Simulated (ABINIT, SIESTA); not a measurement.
An ABINIT input for a self-consistent single point of CuAu (P1, 2 atoms in the cell) (DFT, PBE, plane waves, PAW (JTH v2.0 PBE PAW)):

```
# CuAu, JTH v2.0 PBE PAW
pp_dirpath "./"
pseudos "Cu.GGA_PBE-JTH.xml, Au.GGA_PBE-JTH.xml"
acell 3*1.0
rprim
         5.2793014182    0.0000000000    0.0000000000
         0.0000000000    5.2793014182    0.0000000000
         0.0000000000    0.0000000000    6.6328971235
natom 2
ntypat 2
znucl 29 79
typat 1 2
xred
         0.4945140000    0.4953120000    0.5034670000
         0.0054860000    0.0046880000    0.9965330000
ecut 30
pawecutdg 60
ixc 11
occopt 3
tsmear 0.00367493
nband 21
kptopt 1
ngkpt 9 9 7
nshiftk 1
shiftk 0 0 0
nstep 80
tolvrs 1.0e-10
prtwf 0
prtden 0
```

Problem. Translate this input to SIESTA.

Solution. One input that does it (others would too):

```
# files in the folder: Cu.psml Au.psml (PseudoDojo PBE standard)
SystemName  CuAu
SystemLabel CuAu

NumberOfAtoms                2
NumberOfSpecies              2
%block ChemicalSpeciesLabel
  1 29 Cu
  2 79 Au
%endblock ChemicalSpeciesLabel
LatticeConstant              2.793686 Ang
%block LatticeVectors
     1.000000000    0.000000000    0.000000000
     0.000000000    1.000000000    0.000000000
     0.000000000    0.000000000    1.256396746
%endblock LatticeVectors
AtomicCoordinatesFormat      Bohr
%block AtomicCoordinatesAndAtomicSpecies
     2.610688462    2.614901344    3.339444816  1
     0.028962248    0.024749365   -0.022996254  2
%endblock AtomicCoordinatesAndAtomicSpecies

XC.functional                GGA
XC.authors                   PBE
PAO.BasisSize                DZP
PAO.EnergyShift              0.01 Ry
MeshCutoff                   400 Ry
%block kgrid.MonkhorstPack
    9   0   0  0.0
    0   9   0  0.0
    0   0   7  0.0
%endblock kgrid.MonkhorstPack
OccupationFunction           FD
ElectronicTemperature        1160.45 K

MaxSCFIterations             150
SCF.Mixer.Method             Pulay
SCF.Mixer.Weight             0.25
SCF.Mixer.History            8
SCF.DM.Tolerance             1.0E-05
Diag.ParallelOverK           true
WriteForces                  true
```

Basis, cutoffs, solver keys and any potentials are the target program's own. This input uses DFT, GGA PBE, numerical atomic orbitals DZP, PseudoDojo PBE standard norm-conserving potentials (rewritten from UPF to PSML).

The starting cell comes from a database of computed structures (which also holds hypothetical and non-ambient phases and stackings), without a prior relaxation at this level. Its atoms were displaced at random from the sites of space group no. 123. For this run, on top of that: lattice scaled by 0.98.
